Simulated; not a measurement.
Take PbSe in the rock salt structure (space group Fm-3m, No. 225; a = 6.218 Å) as the base. Axes: x, y, z lie along the cube axes.

Calculations: PBE, PAW, 420 eV (no SOC), earlier PAW set.

A first run, uniaxial strain ε_xx = +1.00 %, gives secant values C11 ≈ 110 GPa and C12 ≈ 12 GPa from its stress. A second run applies isotropic strain +2.00 %.

**Question.** What does linear elasticity predict for the bulk modulus −ΔP/(ΔV/V₀) in the second run, and what does the run give?

**Answer.** Linear elasticity: (C11 + 2 C12)/3 = 45 GPa. The run gives 40 GPa; any difference comes from nonlinear terms at these strains and numerical noise.

No phonon test of stability was made.
